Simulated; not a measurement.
Response to strain in TlCl

Base system: TlCl in the CsCl type structure (space group Pm-3m, No. 221).

TlCl is modelled in the cubic space group Pm-3m (No. 221), the CsCl type structure, Pearson symbol cP2. Cell: a = 3.7692 Å, b = 3.7692 Å, c = 3.7692 Å, α = 90.00°, β = 90.00°, γ = 90.00°. Tl on 1a is surrounded by 8 Cl at 3.264 Å (cubic). Cl on 1b is surrounded by 8 Tl at 3.264 Å (cubic). (Neighbours: up to the widest gap in distance over summed covalent radii, below 1.35, at either atom; cation-cation and far metal-metal contacts left out.)

Strains are applied to the cell and any free atomic positions relax.

Method: plane-wave PAW DFT at the PBEsol level (unnamed code 420 eV), no spin-orbit coupling.

```
isotropic strain (%)  pressure (GPa)
--------------------  --------------
-3                               3.5
-2.5                             2.8
-1                               1.0
0                                0.0
0.5                                ?
1.5                             -1.2
2                               -1.5
2.5                             -1.8
3                               -2.1
```

Fit P = P₀ − Bδ + Cδ² with δ = (1 + ε)³ − 1 to the rows shown and predict the withheld row.

Least squares on the printed values gives P₀ = 0.0 GPa, B = 31.2 GPa, C = 96.4 GPa (largest residual 0.0 GPa); this predicts -0.4 GPa, and the run gives -0.4 GPa, in agreement.

With Tl present, leaving out spin-orbit coupling can change the band edges. Whether these cells are dynamically stable was not tested.
